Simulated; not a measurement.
System: rock-salt LaSe. Method: r²SCAN (PAW).

Input:

Input:
```yaml
crystal:
  lattice:
    - [0.0, 3.032490321, 3.032490321]
    - [3.032490321, 0.0, 3.032490321]
    - [3.032490321, 3.032490321, 0.0]
  atoms:
    - { symbol: La, position: [0.0, 0.0, 0.0] }
    - { symbol: Se, position: [0.5, 0.5, 0.5] }
basis:
  ecutwfc: 560
  ecutrho_ratio: 4
  xc_grid: 3
kpoints:
  mp_grid: { grid: [16, 16, 16] }
hamiltonian:
  xc: r2scan
  dispersion: none
  pseudopotentials: { paw: { folder: ./paw }, kind: paw }
scf:
  occupations: { method: fermi_dirac, width: 0.05 }
output:
  forces: true
  stress: true
  eigenvalues: true
relax:
  f_tol: 0.004
  escape_saddle: false
  max_steps: 80
```

The run printed, among other lines:

```
WARN output.stress: scf.convergence.dr2_threshold = 1e-7 eV (the SCF's general default) is looser than the 2e-10 eV advised for a printed stress (1e-10 eV for …
Relaxation: its limit of steps is 80 (relax.max_steps)
Crystal: 2 atoms, lattice volume = 55.774 Å³
Basis set: ecut = 560 eV, 1687 PW (Γ), exchange–correlation on 108×108×108 points (27 copies of the dense FFT grid, shifted against one another)
Bands: 18, of which v1, the nominal top of the filled ones, is band 14 counted from 1 (13 counted from 0)
Symmetry: 48 space group operations
Space group: Fm-3m (ITA 225), of the structure as read, at distance tolerance 3.8e-5 Å
k-points: 145 of 4096
Initial density: superposition of atomic densities (chi_scale 0.1, normalization cell, long waves kept (reshape's long-wave potential 0.00 eV rms))
Functional: x = r2scan, c = r2scan; τ floored in thin density (d = 2e-4 eV/Å³)
SCF iter   1: F=—  HF=-11748.130905 eV  |F-HF|=—  |Δ(HF+E_count)|=         —  Δρ=4.94e-2  dr2=2.40e0  dr2_τ=2.02e-2
SCF iter   2: F=—  HF=-11747.665576 eV  |F-HF|=—  |Δ(HF+E_count)|=   4.65e-1  Δρ=2.62e-2  dr2=4.72e-1  dr2_τ=5.70e-3
  ...
SCF 1 converged in 9 iterations: F = -11747.521761 eV  dr2 = 7.57e-9
relax step   1: F+E_penalty+E_count = -11747.52176054 eV  Δ(F+E_penalty+E_count) = +0.000e0 eV  max|allowed force component| = 3.747e-30 eV/Å  Δτ_max = 0.0000 Å  (9 SCF iters, accepted)
Crystal: 2 atoms, lattice volume = 55.774 Å³
Initial density: handed on by an earlier stage of this run
SCF iter   1: F=—  HF=-11747.521761 eV  |F-HF|=—  |Δ(HF+E_count)|=         —  Δρ=3.45e-6  dr2=7.57e-9  dr2_τ=9.54e-11
SCF iter   2: F=-11747.521761 eV  HF=-11747.521761 eV  |F-HF|=3.17e-9  |Δ(HF+E_count)|=   2.57e-9  Δρ=1.89e-6  dr2=1.81e-9  dr2_τ=4.15e-11
SCF 2 converged in 2 iterations: F = -11747.521761 eV  dr2 = 1.81e-9
SCF converged after 2 iterations
Free energy (F): -11747.521761 eV
Internal energy: -11747.512593 eV  (E = F + TS)
E sigma→0 (E₀):  -11747.517177 eV
Fermi energy:    12.163405 eV
--- Forces (eV/Å), atoms counted from 1 ---
  atom   1  La     0.00000000     0.00000000    -0.00000000
  atom   2  Se     0.00000000    -0.00000000    -0.00000000
--- Stress (GPa, compression-positive) ---
        1.533683       0.000000       0.000000
        0.000000       1.533683      -0.000000
       -0.000000      -0.000000       1.533683
  P = ⅓ Tr σ = 1.5337 GPa (15.337 kbar)
```

The cell is one volume of an energy–volume scan, off the minimum.

The PAW data were made under PBE.
